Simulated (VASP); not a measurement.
## ZnS: energy against volume

ZnS (zinc blende, F-43m, 19.199 Å³/atom and stress up to 0.22 GPa in the relaxed cell, cube axes along x, y and z) under an equal strain ε along all three axes. PBEsol in VASP (plane waves, PAW), 480 eV, 10×10×10 Γ-centred mesh, Gaussian smearing 0.05 eV; ions are relaxed, or left where forces stay under 0.02 eV/Å, within the symmetry of each cell.

Here V stands for volume and E for E less E0.

```csv
volume (Å³/atom),E less E0 (meV/atom),pressure (GPa)
17.522,?,?
18.070,20.47,5.77
18.348,11.71,4.22
18.628,5.47,2.80
18.912,1.59,1.46
19.199,0.00,0.22
19.488,0.55,-0.94
19.780,3.14,-2.01
20.076,7.67,-3.01
20.374,14.03,-3.93
```

Taking the third-order Birch-Murnaghan form, a cubic in V^(-2/3) for E over the 9 complete rows: With u = V^(-2/3) - 0.140, the rows have u = 0.005220, 0.003750, 0.002306, 0.000878, -0.000530, -0.001912, -0.003275, -0.004622, -0.005945. Least squares gives E = 0.342 + 944.0·u + 552360·u² + 1061073·u³. Residuals (row less fit): -0.002, 0.004, 0.001, -0.007, 0.003, 0.001, 0.002, -0.004, 0.001; standard error 0.005 (degrees of freedom: 5). Its minimum lies at u = -0.000857, so V0 = (0.139143)^(-3/2) = 19.27. There d²E/du² = 1099000 and d³E/du³ = 6366000, so B0 = (4/9) × 19.27^(-7/3) × 1099000 × 0.160218 = 78.7 GPa (the last factor turns the table's units into GPa).

Estimate the missing E (V = 17.522); what did the run itself give?

u = 0.008233, so E = 0.342 + 944.0 × 0.008233 + 552360 × 0.008233² + 1061073 × 0.008233³ = 46.146 meV/atom. The calculation gives 46.01 meV/atom, 0.136 meV/atom below the prediction (0.3 % of the range of E in the table). The row lies outside the fitted rows, so this is an extrapolation. The scatter of the fitted rows lies at the last printed digit.

Other structures, which can take over under pressure, weren't tried. The same form fitted to the pressure column gives B0' = 4.5. Rows are the converged runs of the series near zero and its far end; series whose fitted rows scatter by over a few per cent of the range, as at a crossing or softening among them, aren't shown in this form.
